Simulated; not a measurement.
**Ga2O3: pressure series**

Start from Ga$_{2}$O$_{3}$ (space group C2/m, No. 12; a = 12.255 Å, b = 3.039 Å, c = 5.808 Å, α = γ = 90.00°, β = 103.81°).

Cell and atoms are relaxed at each pressure. At 22.5 and 30 GPa the relaxation leaves the starting β structure for a denser one of the same space group: a falls to 10.69 and 10.50 Å, while c grows to 6.05 Å.

All numbers come from an electronic-structure code, r2SCAN, PAW, cutoff 500 eV, scalar-relativistic without spin-orbit coupling, earlier PAW set.

Candidates:
(a) pressure 0.9 GPa
(b) pressure 30 GPa
(c) pressure 2.1 GPa
(d) pressure 22.5 GPa

Base values:

The smallest direct gap is 3.07 eV.

Q: Order them by smallest direct gap, highest first.

A: (b) pressure 30 GPa (4.13 eV), (d) pressure 22.5 GPa (3.93 eV), (c) pressure 2.1 GPa (3.16 eV), (a) pressure 0.9 GPa (3.11 eV)

Load acts through the strain it causes; cell and atoms are relaxed under it. No phonon test of stability was made. Other competing high-pressure phases were not computed.
